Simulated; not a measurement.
Start from LaAlO3 in the cubic perovskite structure (space group Pm-3m, No. 221; a = 3.812 Å). Axes: x, y, z lie along the cube axes.

The values are results of an electronic-structure code, PBE, PAW, cutoff 420 eV, without spin-orbit coupling, not measurements.

Strains are applied to the cell and any free atomic positions relax; under biaxial strain the out-of-plane vector relaxes too.

One change was made to it. Results:

The volume per atom drops by 0.106 Å³ to 10.98 Å³; the energy rises by 1.6 meV/atom; the pressure (mean of the normal stresses, compression positive) goes up by 1.925 GPa to 1.93 GPa.

### Question
Name the change that was made.
A) biaxial strain −0.78 %, plane normal [001], relaxed out of plane
B) isotropic strain −2.23 %
C) uniaxial strain ε_zz = −1.94 %
D) biaxial strain +2.04 %, plane normal [111], relaxed out of plane

### Answer
A, biaxial strain −0.78 %, plane normal [001], relaxed out of plane. For comparison, the energy relative to the base in the other runs: isotropic strain −2.23 % gives +32 meV/atom; biaxial strain +2.04 %, plane normal [111], relaxed out of plane gives +12 meV/atom; uniaxial strain ε_zz = −1.94 % gives +4.5 meV/atom.

No phonon test of stability was made. Many cubic perovskites are stable only at high temperature; tilts and polar distortions were not tested.
